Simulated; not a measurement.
## Pressure series in GaN

Take GaN in the zinc blende structure (space group F-43m, No. 216; a = 4.498 Å) as the base.

Cell and atoms are relaxed at each pressure.

Method: r2SCAN, scalar-relativistic without spin-orbit coupling.

Candidates:
(a) pressure −1 GPa
(b) pressure 9 GPa
(c) pressure 0.9 GPa
(d) pressure 30 GPa
(e) pressure 4.5 GPa

Base values:

```
Quantity    Value
--------  -------
Band gap  2.17 eV
```

Problem. Order them by band gap, lowest first.

Solution. (a) pressure −1 GPa (2.13 eV), (c) pressure 0.9 GPa (2.20 eV), (e) pressure 4.5 GPa (2.32 eV), (b) pressure 9 GPa (2.45 eV), (d) pressure 30 GPa (2.96 eV)

Load acts through the strain it causes; cell and atoms are relaxed under it. Whether these cells are dynamically stable was not tested. Tetrahedral semiconductors of this kind turn to denser phases somewhere between about 1 and 50 GPa; those were not computed, so compressed cells here can lie past the real transition. This is not the structure that GaN has at room temperature and ambient pressure.
